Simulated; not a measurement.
Base system: Ti in the hcp (Mg type) structure (space group P6_3/mmc, No. 194; a = 2.936 Å, c = 4.637 Å).

The other end (x = 1) is Hf in the hcp (Mg type) structure (space group P6_3/mmc, No. 194): 22.35 Å³/atom, gap zero.

All numbers come from r2SCAN, PAW, 500 eV (spin-orbit coupling left out), earlier PAW set.

For the base:

The volume per atom comes out as 17.31 Å³.

Now apply this change: a fraction x = 0.25 of the Ti sites is given to Hf, ordered in a cell of 8 atoms (starting symmetry Pmm2) and fully relaxed.

Tabulated Pauling electronegativity and covalent radius: Ti 1.54, 1.60 Å; Hf 1.30, 1.75 Å.

Starting cell:

```
HfTi3
1.0
   -3.00582     0.00000     0.00000
    0.00000     0.00000    -4.74700
    0.00000   -10.41247     0.00000
Hf Ti
2 6
Direct
  0.00000   0.25000   0.83333
  0.50000   0.25000   0.58333
  0.00000   0.25000   0.33333
  0.50000   0.25000   0.08333
  0.50000   0.75000   0.91667
  0.00000   0.75000   0.66667
  0.50000   0.75000   0.41667
  0.00000   0.75000   0.16667
```

Question: What happens to the mixing energy?

Answer: The mixing energy comes out as +0.04 eV/atom (to 0.01 eV only: unlike meshes or grids).

Question: What happens to the volume per atom?

Answer: The volume per atom grows by 1.32 Å³ to 18.63 Å³.

These are small ordered cells, not random alloys; other orderings at the same x differ. Whether these cells are dynamically stable was not tested. The final runs are not spin-polarised.
